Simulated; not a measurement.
Mg2Ge (Fm-3m), r2SCAN with spin-orbit coupling, rigid bands run with an electronic-structure code. Band gap 0.38 eV, N_c = 1.15e19 cm⁻³ and N_v = 1.98e19 cm⁻³ at 300 K, conductivity masses of 0.267 mₑ (electrons) and 0.447 mₑ (holes). Take k_BT = 0.02585 eV.

Task: What built-in voltage has an abrupt junction with N_A = 1e16 and N_D = 1e18 cm⁻³, all dopants ionised?

Result: V_bi = E_g/e − (k_BT/e) ln(N_c N_v/(N_A N_D)) = 0.38 − 0.02585 × 10.03 = 0.12 V, for the computed gap and with majority carrier densities set equal to N_A and N_D.

Task: What thermal injection velocity √(2k_BT/πm) limits a ballistic channel?

Result: 1.04e7 cm/s for electrons and 8.05e6 cm/s for holes, a ratio of √(m_h/m_e) = 1.29, for dilute carriers.

Task: Find the intrinsic carrier density and the intrinsic Fermi level.

Result: n_i = √(N_c N_v) exp(−E_g/2k_BT) = 1.51e19 × exp(−7.35) = 9.7e15 cm⁻³. The level lies (k_BT/2) ln(N_v/N_c) = 7 meV from mid-gap (positive towards the conduction band). Each 0.1 eV added to the gap lowers n_i by a factor of 6.9. At the computed gap n_i is about as large as the junction's N_A, so its p side is nearly intrinsic: it holds more holes than N_A, and the formula for V_bi comes out slightly low.

Rigid bands with the computed gap; masses take one relaxation time for all states.
